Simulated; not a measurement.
Start from GaN in the zinc blende structure (space group F-43m, No. 216; a = 4.549 Å). Axes: x, y, z lie along the cube axes.

The values are results of an electronic-structure code, PBE, PAW, cutoff 420 eV, no spin-orbit coupling, not measurements.

Before the change:

Electron mass: 0.14 mₑ (at Γ)
Volume per atom: 11.76 Å³

Now apply this change: compressive biaxial strain of 2.50 % in the plane normal to [111], as in epitaxy on a mismatched substrate; the out-of-plane cell vector and the atoms relax.

Task: How does this affect the electron mass and volume per atom?

Result: The electron mass goes from 0.14 mₑ (at Γ) to 0.15 mₑ out of plane, 0.16 mₑ in plane (at Γ); the volume per atom drops by 0.46 Å³ to 11.30 Å³.

The levels and masses belong to the bands next to the band gap. Effective masses come from finite differences of ±0.01 Å⁻¹. Stability against distortions was not tested. This is not the structure that GaN has at room temperature and ambient pressure.
